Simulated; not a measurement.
# By hand: formation energy of the neutral Be_Al in AlN (wurtzite, P6₃mc)

Consider the formation energy of the neutral Be_Al in AlN (wurtzite, P6₃mc). Reaction: Be (hcp) + 36 AlN (wurtzite) → cell A + Al (fcc).

A: a supercell of 72 sites of AlN (wurtzite, P6₃mc) with Be on an Al site (4 N at 1.82–1.94 Å); partly filled levels with PBE (the acceptor's hole, which PBE tends to spread over many atoms); an odd number of electrons; spin state with PBE: no moments.

The program with PAW potentials; structures come from PBE relaxations, nuclei static, no net charge. The program runs with its PAW set soft_1. Other levels take these structures. The lattices are those relaxed with PBE, so at other levels the solids can be strained, which adds to the spread. Larger cells are relaxed from a start prepared with the learned potential CHGNet, on a coarser mesh till forces fall under 0.03 eV/Å, which some starts already meet. A dispersion term (D3(BJ), or D4 for r2SCAN) was computed beside these levels and is taken off wherever the name lacks it. Space groups of crystals are read within 0.01 Å. Mesh and cell size may move defect energies by 0.1 eV or more. The value holds for the reservoirs listed; other chemical potentials shift it.

Total energies of the cells in eV, at zero smearing width. They compare only within one column; the weights balance every element.

| cell | atoms | weight | PBE | PBEsol |
|---|---|---|---|---|
| A: AlN:Be_Al | 72 | +1 | -32825.37842 | -32176.95014 |
| Al (fcc) | 1 | +1 | -537.50448 | -524.54858 |
| Be (hcp) | 2 | −1/2 | -185.52928 | -180.70156 |
| AlN (wurtzite) | 72 | −1 | -33273.34646 | -32614.51919 |

PBE: (-32825.37842) + (-537.50448) − 1/2 × (-185.52928) − (-33273.34646) = 3.228 eV.

PBEsol: (-32176.95014) + (-524.54858) − 1/2 × (-180.70156) − (-32614.51919) = 3.371 eV.

What follows from the PBE value: The value above is the Al-rich limit, with Al (fcc) as reservoir. The host forms with -1.37 eV/atom at this level, so before it gives way to its other element Δμ(Al) can go down to -1.37 × 2 = -2.74 eV (other compounds may narrow the range). The defect releases 1 Al, so the Al-poor limit is 3.23 + 1 × (-2.74) = 0.49 eV with Be (hcp) kept as reservoir. This is only a lower bound: under such N-rich conditions Be metal turns into Be₃N₂, which lowers the chemical potential of Be and raises the formation energy.

With the reservoirs of the reaction as written, and without entropy terms or charged states, the share of sites that hold the defect in equilibrium is exp(−3.23 eV/k_BT) = 5.3×10^-17 at 1000 K.
